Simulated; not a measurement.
Bader charge (e) of the atoms of the slab's upper half, from the top down, for a constructed model of the (100) surface of fcc Rh, a pseudomorphic layer of Pt in the host's stacking (bottom of the slab: a bare face, its two planes held).

All values below come from PBE (plane waves to 420 eV, PAW).

Set-up: 7 atoms, 11.8 Å thick at the start; mesh 14x14x1; 0.1 eV smearing; dipole correction on; 2 atoms held, the rest relaxed; symmetry of the start imposed; no spin, no spin-orbit, no U. It is one candidate, not shown to be the stable structure of the face.

```json
[
 {"atom": "Pt7", "depth (Å)": "0.00", "Bader charge (e)": "-0.15"},
 {"atom": "Rh6", "depth (Å)": "1.95", "Bader charge (e)": "0.14"},
 {"atom": "Rh5", "depth (Å)": "3.83", "Bader charge (e)": "0.01"},
 {"atom": "Rh4", "depth (Å)": "5.76", "Bader charge (e)": "-0.01"}
]
```
